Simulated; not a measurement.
**O on the 1x1 (110) surface of bcc Mo, one in a 3x3 cell, started at the site 'bridge Mo-Mo (span 3.2 Å)'**

Computed with PBE (plane waves to 420 eV, PAW).

Model: 37-atom slab, 6.5 Å thick at the start under the adsorbate (thin: gaps and levels are the slab's own), 4x4x1 mesh, Fermi-Dirac 0.1 eV, dipole correction, 18 atoms held, the rest relaxed; symmetry of the start imposed; no spin, no spin-orbit, no U, no dispersion correction. At the end it is bonded to 4 Mo. In PBE this state lies 0.19 eV over the lowest of the starts that converged ('hollow Mo-Mo-Mo').

adsorption energy against ½ O2(g): -3.86 eV
work function of the top face: 4.61 eV
change of the work function: 0.023 eV
change of the step from the bottom to the top vacuum level, against the clean slab: 0.046 eV
energy released by relaxation: 0.97 eV
height of the binding atom over the mean of the host atoms within 0.3 Å of the top one: 1.178 Å
nearest host atoms of the binding atom: Mo at 2.01 Å, Mo at 2.01 Å, Mo at 2.49 Å
largest move of a host atom: 0.09 Å

A negative adsorption energy means that the adsorbate is more stable on the surface than in its reference.
